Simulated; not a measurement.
# Energy of WGe (space group No. 194) less that of WGe (space group No. 198), by level of theory

Both crystals are hypothetical: WGe set in the TiAs structure type (No. 194) and in the FeSi structure type (No. 198). No measured value is used here.

Put these levels in order of the energy of WGe (space group No. 194) less that of WGe (space group No. 198) that they give for WGe, smallest first: PBE, PBE-D3(BJ), PBEsol.

PBE (456 meV/atom), PBEsol (490 meV/atom), PBE-D3(BJ) (507 meV/atom)

Density-functional levels without +SOC have no spin–orbit coupling. Each level is taken at its own relaxed cell. The program's density-functional and Hartree–Fock values are scalar-relativistic unless marked +SOC, with PAW data made under PBE.
